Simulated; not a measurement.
Results of LC-ωPBE (PAW) for antifluorite Rb2S.

Settings: plane-wave cutoff 460 eV, 6×6×6 k mesh, Fermi–Dirac smearing 0.01 eV, scalar-relativistic PAW data made under PBE.

The cell is scaled about its equilibrium volume:

| V (Å³/atom) | P (GPa) | direct gap at Γ (eV) | smallest gap on the k mesh (eV) |
|---|---|---|---|
| 36.730 | 1.03 | 8.441 | 7.931 |
| 37.840 | 0.40 | 8.306 | 7.848 |
| 38.663 | -0.01 | 8.211 | 7.787 |
| 39.629 | -0.43 | 8.103 | 7.717 |
| 40.596 | -0.80 | 8.001 | 7.649 |

The fundamental gap (7.79 eV at the equilibrium volume, on the SCF mesh) lies elsewhere than Γ–Γ.

Spin–orbit coupling is not included.
